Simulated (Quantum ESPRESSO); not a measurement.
A zone-centre phonon calculation of Al3Sc (Pm-3m, 4 atoms in the cell) with Quantum ESPRESSO.

Level of theory: PBE, PseudoDojo standard norm-conserving (PBE) pseudopotentials (plane waves; Quantum ESPRESSO).

```
CELL_PARAMETERS angstrom
      4.08770     0.00000     0.00000
      0.00000     4.08770     0.00000
      0.00000     0.00000     4.08770
ATOMIC_POSITIONS crystal
  Sc 0.00000 0.00000 0.00000
  Al 0.00000 0.50000 0.50000
  Al 0.50000 0.00000 0.50000
  Al 0.50000 0.50000 0.00000
```

Reference input (self-consistent single point, DFT, PBE, plane waves, PseudoDojo standard norm-conserving (PBE) pseudopotentials): ecutwfc = 80 Ry; occupations = smearing; smearing = fermi-dirac; degauss = 0.0073499 Ry; potentials = {Sc: Sc.upf, Al: Al.upf}; K_POINTS = automatic 5 5 5 0 0 0; conv_thr = 1e-09 Ry; mixing_beta = 0.3. This run's input differs from it in these lines:

```diff
@@ -13,3 +13,3 @@
  ntyp = 2
- ecutwfc = 80
+ ecutwfc = 40
  occupations = 'smearing'
```

Step 2 (ph.x):

```fortran
phonons at the zone centre
&inputph
 prefix = 'pwscf'
 outdir = './tmp/'
 tr2_ph = 1.0d-14
 fildyn = 'dyn.G'
/
0.0 0.0 0.0
```

Step 3 (dynmat.x):

```fortran
&input
 fildyn = 'dyn.G'
 asr = 'simple'
/
```

The program printed (abridged):

Output of step 1:

```
     Self-consistent Calculation

     iteration #  1     ecut=    40.00 Ry     beta= 0.30

     Threshold (ethr) on eigenvalues was too large:
     Diagonalizing with lowered threshold

     total energy              =    -110.74387408 Ry
     estimated scf accuracy    <       0.03601767 Ry

     iteration #  2     ecut=    40.00 Ry     beta= 0.30

     total energy              =    -110.73927379 Ry
     estimated scf accuracy    <       0.01451998 Ry

     iteration #  3     ecut=    40.00 Ry     beta= 0.30

     total energy              =    -110.74099914 Ry
     estimated scf accuracy    <       0.00081729 Ry

   [... 10 blocks of this kind left out ...]

     iteration # 14     ecut=    40.00 Ry     beta= 0.30

     total energy              =    -110.74118702 Ry
     estimated scf accuracy    <       0.00000001 Ry

     iteration # 15     ecut=    40.00 Ry     beta= 0.30
     End of self-consistent calculation

     the Fermi energy is     9.3803 ev

!    total energy              =    -110.74118702 Ry
     estimated scf accuracy    <          9.6E-11 Ry
     smearing contrib. (-TS)   =      -0.00292569 Ry
     internal energy E=F+TS    =    -110.73826134 Ry

     convergence has been achieved in  15 iterations

     Forces acting on atoms (cartesian axes, Ry/au):

     atom    1 type  1   force =     0.00000000    0.00000000    0.00000000
   [... zero for the other atoms too ...]

     Total force =     0.000000     Total SCF correction =     0.000000

          total   stress  (Ry/bohr**3)                   (kbar)     P=      -93.01
  -0.00063230   0.00000000   0.00000000          -93.01        0.00        0.00
   0.00000000  -0.00063230   0.00000000            0.00      -93.01        0.00
   0.00000000   0.00000000  -0.00063230            0.00        0.00      -93.01

   JOB DONE.
```

Output of step 2:

```
     Reading xml data from directory:

     ./tmp/pwscf.save/

     G-vector sticks info
     --------------------
     sticks:   dense  smooth     PW     G-vecs:    dense   smooth      PW
     Sum         757     757    221                15659    15659    2517

     Reading collected, re-writing distributed wavefunctions in ./tmp/

     Number and degeneracy of irreps per q-point
       N         xq(1)         xq(2)         xq(3)   N irreps
       1   0.000000000   0.000000000   0.000000000       4
        3   3   3   3

     Calculation of q =    0.0000000   0.0000000   0.0000000

     phonons at the zone centre

     bravais-lattice index     =            1
     lattice parameter (alat)  =       7.7246  a.u.
     unit-cell volume          =     460.9286 (a.u.)^3
   [... lines left out ...]

     ./Al.upf
     Pseudo is Norm-conserving + core correction, Zval =  3.0
     Using radial grid of 1876 points,  6 beta functions with:

     Mode symmetry, O_h (m-3m)  point group:

     Atomic displacements:
     There are    4 irreducible representations

     Representation     1      3 modes -  To be done

     Representation     2      3 modes -  To be done

     Representation     3      3 modes -  To be done

     Representation     4      3 modes -  To be done

     Alpha used in Ewald sum =   1.6000
     Representation #   1 modes #   1   2   3

     Self-consistent Calculation

      iter #   1   av.it.:   6.0
      thresh= 1.000E-02 alpha_mix =  0.700 |ddv_scf|^2 =  1.044E-07

      iter #   2   av.it.:  14.9
      thresh= 3.231E-05 alpha_mix =  0.700 |ddv_scf|^2 =  5.043E-08

   [... 3 blocks of this kind left out ...]

      iter #   6   av.it.:  15.7
      thresh= 1.534E-08 alpha_mix =  0.700 |ddv_scf|^2 =  5.738E-16
     End of self-consistent calculation

     Convergence has been achieved

     Representation #   2 modes #   4   5   6

   [... 2 blocks of this kind left out ...]

     Self-consistent Calculation

      iter #   1   av.it.:   4.1
      thresh= 1.000E-02 alpha_mix =  0.700 |ddv_scf|^2 =  1.733E-09

      iter #   2   av.it.:  15.0
      thresh= 4.163E-06 alpha_mix =  0.700 |ddv_scf|^2 =  1.146E-10

      iter #   3   av.it.:  13.9
      thresh= 1.071E-06 alpha_mix =  0.700 |ddv_scf|^2 =  2.254E-12

      iter #   4   av.it.:  14.4
      thresh= 1.501E-07 alpha_mix =  0.700 |ddv_scf|^2 =  8.562E-15

     End of self-consistent calculation

     Convergence has been achieved

     Number of q in the star =    1
     List of q in the star:
          1   0.000000000   0.000000000   0.000000000

     Diagonalizing the dynamical matrix

   [... lines left out ...]
     freq (   11) =      10.382109 [THz] =     346.309890 [cm-1]
     freq (   12) =      10.382109 [THz] =     346.309890 [cm-1]
 **************************************************************************

     Mode symmetry, O_h (m-3m)  point group:

     freq (   1-   3) =        -29.7  [cm-1]   --> T_1u G_15  G_4- I
     freq (   4-   6) =        234.1  [cm-1]   --> T_1u G_15  G_4- I
     freq (   7-   9) =        263.7  [cm-1]   --> T_2u G_25  G_5-
     freq (  10-  12) =        346.3  [cm-1]   --> T_1u G_15  G_4- I
   JOB DONE.
```

Output of step 3:

```
     diagonalizing the dynamical matrix ...

 q =      0.00000000     0.00000000     0.00000000
 **************************************************************************
     freq (    1) =      -0.000000 [THz] =      -0.000003 [cm-1]
 (  0.240111   0.000000    -0.411090   0.000000     0.152813   0.000000   )
 (  0.240111   0.000000    -0.411090   0.000000     0.152813   0.000000   )
 (  0.240111   0.000000    -0.411090   0.000000     0.152813   0.000000   )
 (  0.240111   0.000000    -0.411090   0.000000     0.152813   0.000000   )
     freq (    2) =      -0.000000 [THz] =      -0.000001 [cm-1]
 ( -0.434030   0.000000    -0.247744   0.000000     0.015510   0.000000   )
 ( -0.434030   0.000000    -0.247744   0.000000     0.015510   0.000000   )
   [... lines left out ...]
 (  0.562313   0.000000    -0.044423   0.000000     0.039786   0.000000   )
     freq (   12) =      10.422015 [THz] =     347.640993 [cm-1]
 (  0.074079   0.000000    -0.091443   0.000000     0.517730   0.000000   )
 (  0.035891   0.000000     0.098332   0.000000    -0.556734   0.000000   )
 ( -0.079660   0.000000    -0.044304   0.000000    -0.556734   0.000000   )
 ( -0.079660   0.000000     0.098332   0.000000     0.250839   0.000000   )
 **************************************************************************
```

The run converged in 15 iterations.  The full log also holds: “c_bands:  1 eigenvalues not converged”.

Summary of the result:
```
Property                                                                                                Result
--------------------------------------------------------  ----------------------------------------------------
Free energy E − TS                                                                               -1506.7106 eV
Fermi level (on the code's own zero)                                                                   9.38 eV
Pressure                                                                                             -9.30 GPa
Zone-centre frequencies (cm⁻¹; negative means imaginary)  0, 0, 0, 236, 236, 236, 264, 264, 264, 348, 348, 348
```

The starting cell has typed, rounded lattice constants, without a prior relaxation at this level. Its lattice was rescaled by up to half a per cent. The large negative pressure is nevertheless an artefact of the low cutoff: at 80 Ry the same cell gives +0.94 GPa. The −29.7 cm⁻¹ of the acoustic modes before the sum rule is likewise a numerical error, not an instability.
